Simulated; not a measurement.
**ZnS (model structure, started from the alpha GeTe type, Fm-3m, No. 225, 2 atoms in the cell)**

Method: PBE (PAW).

Settings: plane-wave cutoff 500 eV, 14×14×14 k mesh, Fermi–Dirac smearing 0.05 eV, scalar-relativistic PAW data made under PBE.

Cell (relaxed at this level):

```cif
data_SZn
_chemical_formula_sum 'Zn1 S1'
_space_group_name_H-M_alt 'P 1'
_space_group_IT_number 1
_cell_length_a 3.60847
_cell_length_b 3.60847
_cell_length_c 3.60847
_cell_angle_alpha 60.001
_cell_angle_beta 60.001
_cell_angle_gamma 60.001
loop_
_space_group_symop_operation_xyz
  'x, y, z'
loop_
_atom_site_label
_atom_site_type_symbol
_atom_site_fract_x
_atom_site_fract_y
_atom_site_fract_z
_atom_site_occupancy
Zn1 Zn 0.75000 0.75000 0.75000 1
S1 S 0.25000 0.25000 0.25000 1
```

```yaml
band_gap: zero (no gap)
```

Note: the relaxation could raise the start's symmetry but not lower it, so the cell can be a saddle point.

The result took roughly 40 core-seconds.

A model structure was made by putting elements into a prototype or built by hand; it is no filed structure, need not be a known phase, and can be a saddle point held by its symmetry.
